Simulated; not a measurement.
AlN (zinc blende; a metastable form), cell Al32N32, started from the crystal [in the run: it stayed crystalline; mean temperature 2298 K (target 2340 K); under uneven stress (diagonal components 1.3 GPa apart)]; MD at a mean temperature of 2298 K and a mean pressure of -1.4 GPa, 1.1 ps sampled (in preparation the cell's shape was held), k-points: Γ only, no spin polarisation or spin-orbit coupling.

Prepared at the same level. The cell wasn't fully relaxed to the target pressure: the run's mean is -1.4 GPa. On the run's last frame a denser k-mesh moved the forces by 0.024 eV/Å rms, the static pressure by 0.20 GPa and the free energy by -12 meV/atom, which is about how far such values are converged. Warnings of the run: stress scf threshold loose, symmetry auto disabled.

Task: What is the computed coordination of Al (bonds up to Al-N 2.82 Å); density (r2SCAN)?

Result: 
| Item | Result |
|---|---|
| coordination of Al (bonds up to Al-N 2.82 Å) | 4.00 (4-fold 100 %) |
| density | 3.10 g/cm³ |
